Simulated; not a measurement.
A structure of Bi2Te3 on Bi2Te3 (facing atoms over hollows or bridges) off equilibrium:

```yaml
crystal:
  lattice:
    - [4.35602, 0.00000, 0.00000]
    - [-2.17801, 3.77243, 0.00000]
    - [0.00000, 0.00000, 35.90000]
  atoms:
    - { symbol: Te, position: [0.33333, 0.66667, 0.25070] }
    - { symbol: Bi, position: [0.66667, 0.33333, 0.29805] }
    - { symbol: Te, position: [0.00000, 0.00000, 0.35376] }
    - { symbol: Bi, position: [0.33333, 0.66667, 0.40947] }
    - { symbol: Te, position: [0.66667, 0.33333, 0.45682] }
    - { symbol: Te, position: [0.33333, 0.66667, 0.54318] }
    - { symbol: Bi, position: [0.66667, 0.33333, 0.59053] }
    - { symbol: Te, position: [0.00000, 0.00000, 0.64624] }
    - { symbol: Bi, position: [0.33333, 0.66667, 0.70195] }
    - { symbol: Te, position: [0.66667, 0.33333, 0.74930] }
```

Calculation: PBE+D3(BJ) (plane waves to 420 eV, PAW). Spin–orbit coupling is left out. Its k-point mesh 9×9×1, Fermi–Dirac width 0.01 eV. A dipole correction is on.

**Question.** What forces act on the atoms (eV/Å, in the order given)?

**Answer.** 
| atom | Fx | Fy | Fz |
|---|---|---|---|
| Te1 | 0.000 | 0.000 | -0.252 |
| Bi2 | 0.000 | 0.000 | 0.051 |
| Te3 | 0.000 | 0.000 | 0.021 |
| Bi4 | 0.000 | 0.000 | -0.082 |
| Te5 | 0.000 | 0.000 | 0.320 |
| Te6 | 0.000 | 0.000 | -0.319 |
| Bi7 | 0.000 | 0.000 | 0.082 |
| Te8 | 0.000 | 0.000 | -0.021 |
| Bi9 | 0.000 | 0.000 | -0.051 |
| Te10 | 0.000 | 0.000 | 0.252 |
